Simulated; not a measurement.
## CdSe: point defects

The parent structure is an 8-atom supercell of CdSe in the zinc blende structure (space group F-43m, No. 216; a = 6.196 Å) at its relaxed geometry.

One neutral defect a cell, atoms relaxed at fixed cell.

Calculations: unnamed code, PBE, PAW, cutoff 420 eV, no spin-orbit coupling.

```csv
change,pressure,largest displacement of a host atom from its site in the perfect cell
perfect supercell,0.0 GPa,–
"Sn on a Cd site, symmetric start",3.5 GPa,0.14 Å
Se vacancy,-1.2 GPa,1.20 Å
Cd interstitial (started 2.68 Å from the nearest host atom),6.5 GPa,0.13 Å
Se interstitial (started 2.68 Å from the nearest host atom),5.1 GPa,1.39 Å
```

The magnetic state is the one reached from the starting moments; the real material's order can differ, and small cells can't hold many antiferromagnetic ones. The cell is small, so the values are those of an ordered compound at a high defect concentration; dilute-limit values will differ. The mesh was chosen for an insulator and is coarse for the gapless case. Defects with a symmetric start kept the site's symmetry and may sit on a saddle; the others started slightly shaken. Starting moments died away, wholly or in part, for Sn on a Cd site, Se vacancy, Cd interstitial (started 2.68 Å from the nearest host atom) and Se interstitial (started 2.68 Å from the nearest host atom); another magnetic solution may exist.
